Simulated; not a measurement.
Start from W₂C (space group P-3m1, No. 164; a = 3.042 Å, c = 4.647 Å). Axes: x lies along a and z along c of the hexagonal cell.

The values are results of plane-wave PAW DFT at the r2SCAN+rVV10 level (unnamed code 500 eV), spin-orbit coupling left out, not measurements.

Strains are applied to the cell and any free atomic positions relax; under biaxial strain the out-of-plane vector relaxes too.

One change was made to it. Results:

```csv
quantity,base,after
"pressure (mean of the normal stresses, compression positive)",0.0 GPa,-9.3 GPa
shortest interatomic distance,211.7 pm,213.5 pm
```

### Question
Which of these changes matches the shifts?
(A) isotropic strain +1.82 %
(B) biaxial strain +3.75 %, plane normal [001], relaxed out of plane
(C) tensor shear ε_xz = +0.83 %
(D) uniaxial strain ε_zz = +2.73 %

### Answer
D, uniaxial strain ε_zz = +2.73 %. For comparison, the pressure in the other runs: biaxial strain +3.75 %, plane normal [001], relaxed out of plane gives -11.4 GPa; tensor shear ε_xz = +0.83 % gives 0.1 GPa; isotropic strain +1.82 % gives -16.3 GPa.

Without a gap, meshes like the base's 18×18×10 leave anisotropic stresses uncertain by several tenths of a GPa, and small strain energies with them. Stability against distortions was not tested. The final runs are not spin-polarised.
